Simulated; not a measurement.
Start of a relaxation of (Ru,W) alloy cell RuW7 (hexagonal close-packed start), prepared with a machine-learned potential:

```yaml
crystal:
  lattice:
    - [0.00045, -4.89265, -4.64667]
    - [-0.00045, 4.89265, -4.64667]
    - [5.67478, -0.00052, 4.64667]
  atoms:
    - { symbol: W, position: [0.58319, 0.40861, 0.24947] }
    - { symbol: W, position: [0.21636, 0.54095, 0.00105] }
    - { symbol: W, position: [0.71010, 0.03469, 0.00105] }
    - { symbol: W, position: [0.34341, 0.17641, 0.74718] }
    - { symbol: W, position: [0.46317, 0.79594, 0.50376] }
    - { symbol: W, position: [0.95782, 0.29059, 0.50376] }
    - { symbol: W, position: [0.09086, 0.91629, 0.24947] }
    - { symbol: W, position: [0.82077, 0.65377, 0.74718] }
    - { symbol: Ru, position: [0.53975, 0.20288, 0.49263] }
    - { symbol: W, position: [0.17237, 0.34214, 0.26450] }
    - { symbol: W, position: [0.66172, 0.83383, 0.24555] }
    - { symbol: W, position: [0.28333, 0.95700, 0.99033] }
    - { symbol: Ru, position: [0.41216, 0.58108, 0.74324] }
    - { symbol: W, position: [0.91721, 0.08958, 0.75678] }
    - { symbol: W, position: [0.03876, 0.71575, 0.50450] }
    - { symbol: W, position: [0.78903, 0.46050, 0.99953] }
```

Level of theory: r2SCAN (plane waves to 500 eV, PAW). No spin–orbit coupling; the runs are not spin-polarised. Its k-point mesh 6×6×6, Fermi–Dirac width 0.05 eV.

Held fixed: nothing of the cell; free forces relaxed under 0.03 eV/Å.

Problem. What does it relax into, and how much energy is released?

Solution. The energy falls by 6.751 eV, and the end has space group C2/m.

```yaml
crystal:
  lattice:
    - [-0.00343, -4.46526, -4.46078]
    - [0.00343, 4.46526, -4.46078]
    - [6.29182, 0.00409, 4.46078]
  atoms:
    - { symbol: W, position: [0.62593, 0.37684, 0.24908] }
    - { symbol: W, position: [0.24908, 0.49816, 0.00093] }
    - { symbol: W, position: [0.75277, 0.00185, 0.00093] }
    - { symbol: W, position: [0.37346, 0.12596, 0.75054] }
    - { symbol: W, position: [0.50154, 0.74904, 0.49947] }
    - { symbol: W, position: [0.00043, 0.24793, 0.49947] }
    - { symbol: W, position: [0.12224, 0.87315, 0.24908] }
    - { symbol: W, position: [0.87457, 0.62708, 0.75054] }
    - { symbol: Ru, position: [0.50541, 0.23845, 0.49386] }
    - { symbol: W, position: [0.12786, 0.38022, 0.25808] }
    - { symbol: W, position: [0.62316, 0.87199, 0.24516] }
    - { symbol: W, position: [0.25182, 0.00300, 0.00483] }
    - { symbol: Ru, position: [0.36959, 0.63655, 0.75614] }
    - { symbol: W, position: [0.87841, 0.12560, 0.75401] }
    - { symbol: W, position: [0.99658, 0.74939, 0.49598] }
    - { symbol: W, position: [0.74715, 0.49477, 0.99191] }
```
